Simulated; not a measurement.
Band offsets of SrZrO3 less SrTiO3 at a (001) junction, both in the cubic perovskite type (SrZrO3 held in this type, which need not be the stable form; untilted and non-polar, as the cell's symmetry holds it, where a distortion can lie lower) on the lattice of SrZrO3, from a superlattice of five TiO2 and three ZrO2 layers, with SrO layers between them, relaxed at PBE. Every level ran on that geometry; hybrids on coarser meshes.

Levels used, each named beside its values: PBE (plane waves to 420 eV, PAW); HSE06 (plane waves to 420 eV, PAW). Geometries and values that name no level are of the first. No spin–orbit coupling; the runs are not spin-polarised; PBE gaps are too small against experiment. Its k-point mesh 6×6×1, Fermi–Dirac width 0.01 eV. HSE06 ran on meshes of its own (5×5×5, 4×4×1); its edges and gaps are taken over the mesh and over extra points off it, mostly where PBE has its edges.

```
level                     valence offset (eV)  conduction offset (eV)  alignment
------------------------  -------------------  ----------------------  ---------
PBE                                     -0.09                       –          –
HSE06 edges, PBE line-up                    ?                       ?          ?
HSE06                                       ?                       ?          –
```

What belongs in the gaps?


- HSE06 edges, PBE line-up, valence offset (eV): -0.09
- HSE06 edges, PBE line-up, conduction offset (eV): +1.70
- HSE06 edges, PBE line-up, alignment: type I
- HSE06, valence offset (eV): -0.05
- HSE06, conduction offset (eV): +1.74

Against the last row, PBE's valence offset differs by -0.04 eV (PBE less that row).
